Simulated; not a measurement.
Start of a relaxation of fcc Al (0 0 1) on zinc-blende GaAs (0 0 1) (film strained to the substrate, faces as cut), prepared with a machine-learned potential:

```yaml
crystal:
  lattice:
    - [4.06279, 0.00000, -0.04926]
    - [0.00000, 4.06279, -0.04089]
    - [0.99323, -1.65509, 28.40457]
  atoms:
    - { symbol: As, position: [0.02170, 0.45861, 0.08278] }
    - { symbol: As, position: [0.96281, 0.57438, 0.28625] }
    - { symbol: As, position: [0.48462, 0.02159, 0.18472] }
    - { symbol: As, position: [0.94440, 0.65595, 0.48952] }
    - { symbol: As, position: [0.44988, 0.11749, 0.38755] }
    - { symbol: Ga, position: [0.98703, 0.98494, 0.13447] }
    - { symbol: Ga, position: [0.53211, 0.42293, 0.03164] }
    - { symbol: Ga, position: [0.95699, 0.10401, 0.33710] }
    - { symbol: Ga, position: [0.46520, 0.54781, 0.23542] }
    - { symbol: Ga, position: [0.01491, 0.17803, 0.53949] }
    - { symbol: Ga, position: [0.44902, 0.64569, 0.43753] }
    - { symbol: Al, position: [0.08998, 0.23977, 0.68125] }
    - { symbol: Al, position: [0.60867, 0.73914, 0.68032] }
    - { symbol: Al, position: [0.59753, 0.20644, 0.60989] }
    - { symbol: Al, position: [0.12127, 0.70788, 0.61088] }
    - { symbol: Al, position: [0.08286, 0.30410, 0.82125] }
    - { symbol: Al, position: [0.59133, 0.80632, 0.82382] }
    - { symbol: Al, position: [0.59256, 0.26913, 0.75122] }
    - { symbol: Al, position: [0.10387, 0.76949, 0.75173] }
    - { symbol: Al, position: [0.04987, 0.37493, 0.96111] }
    - { symbol: Al, position: [0.55045, 0.88561, 0.96905] }
    - { symbol: Al, position: [0.56759, 0.34278, 0.89272] }
    - { symbol: Al, position: [0.07731, 0.84104, 0.89443] }
```

These are PBE (plane waves to 420 eV, PAW) values and carry that method's errors. Spin–orbit coupling is left out; the runs are not spin-polarised. Its k-point mesh 8×8×1, Fermi–Dirac width 0.05 eV.

Held fixed: cell quantities a, b, gamma; free forces relaxed under 0.04 eV/Å.

Problem. What does it relax into, and how much energy is released?

Solution. The energy falls by 0.226 eV, and the end has space group P1.

```yaml
crystal:
  lattice:
    - [4.06196, -0.00053, -0.09595]
    - [-0.00019, 4.06267, -0.05139]
    - [0.66808, -1.72740, 28.51096]
  atoms:
    - { symbol: As, position: [0.03414, 0.45024, 0.08435] }
    - { symbol: As, position: [0.03274, 0.55387, 0.28662] }
    - { symbol: As, position: [0.53240, 0.00175, 0.18576] }
    - { symbol: As, position: [0.03355, 0.65496, 0.48900] }
    - { symbol: As, position: [0.53294, 0.10554, 0.38754] }
    - { symbol: Ga, position: [0.03226, 0.97642, 0.13540] }
    - { symbol: Ga, position: [0.53490, 0.42571, 0.03071] }
    - { symbol: Ga, position: [0.03283, 0.07978, 0.33712] }
    - { symbol: Ga, position: [0.53267, 0.52777, 0.23625] }
    - { symbol: Ga, position: [0.03470, 0.18187, 0.54273] }
    - { symbol: Ga, position: [0.53338, 0.63146, 0.43805] }
    - { symbol: Al, position: [0.03520, 0.24762, 0.68117] }
    - { symbol: Al, position: [0.53501, 0.74614, 0.67869] }
    - { symbol: Al, position: [0.53536, 0.21012, 0.60743] }
    - { symbol: Al, position: [0.03535, 0.71268, 0.61157] }
    - { symbol: Al, position: [0.03663, 0.31893, 0.82290] }
    - { symbol: Al, position: [0.53675, 0.81871, 0.82212] }
    - { symbol: Al, position: [0.53609, 0.28215, 0.75066] }
    - { symbol: Al, position: [0.03624, 0.78274, 0.75112] }
    - { symbol: Al, position: [0.03738, 0.38934, 0.96200] }
    - { symbol: Al, position: [0.53748, 0.89134, 0.96596] }
    - { symbol: Al, position: [0.53686, 0.35390, 0.89240] }
    - { symbol: Al, position: [0.03710, 0.85501, 0.89457] }
```
